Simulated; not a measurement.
Start of a relaxation of ZnO-ML on MoS2 (MoS2 trigonal-prismatic (1H); ZnO-ML a predicted or substrate-bound sheet, here free; layers strained to one cell):

```xyz
5
Lattice="3.1540 0.0000 0.0000 -1.5770 2.7314 0.0000 0.0000 0.0000 24.4700" Properties=species:S:1:pos:R:3 pbc="T T T"
S      1.5770     0.9105     9.0000
Mo     0.0000     1.8210    10.5600
S      1.5770     0.9105    12.1200
Zn     1.5770     0.9105    15.4700
O      0.0000     1.8210    15.4700
```

Method: PBE+D3(BJ) (plane waves to 420 eV, PAW). No spin–orbit coupling; the runs are not spin-polarised. Its k-point mesh 12×12×1, Fermi–Dirac width 0.01 eV. A dipole correction is on.

Held fixed: the whole cell; free forces relaxed under 0.012 eV/Å.

### Question
What does it relax into, and how much energy is released?

### Answer
The energy falls by 0.028 eV, and the end has space group P3m1, which the start had and the run cannot lower; the largest move of an atom within the cell is 0.254 Å (Zn4).

```xyz
5
Lattice="3.1540 0.0000 0.0000 -1.5770 2.7314 0.0000 0.0000 0.0000 24.4700" Properties=species:S:1:pos:R:3 pbc="T T T"
S      1.5770     0.9105     9.1368
Mo     0.0000     1.8210    10.7041
S      1.5770     0.9105    12.2680
Zn     1.5770     0.9105    15.2163
O      0.0000     1.8210    15.2948
```
